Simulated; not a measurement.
**WS2: pressure series**

Consider WS2 in the 2H-MoS2 type structure (space group P6_3/mmc, No. 194; a = 3.1148 Å, c = 11.7731 Å; layered, stacked along the Cartesian z axis).

Cell and atoms are relaxed at each pressure.

Method: PBEsol-D3(BJ), PAW, cutoff 420 eV, scalar-relativistic without spin-orbit coupling.

Before the change:

| Item | Result |
|---|---|
| Band gap | 0.65 eV |

Question: The aim is a band gap between 0.30 eV and 0.35 eV. Which of these changes reaches it?
(A) pressure 3 GPa
(B) pressure 7.5 GPa
(C) pressure 5 GPa

Answer: B, pressure 7.5 GPa. It gives 0.31 eV; pressure 5 GPa gives 0.41 eV; pressure 3 GPa gives 0.49 eV. Changes not listed may reach it too

Spin-orbit coupling, missing from the scalar runs, can matter with W. Load acts through the strain it causes; cell and atoms are relaxed under it. No phonon test of stability was made. Competing high-pressure phases were not computed.
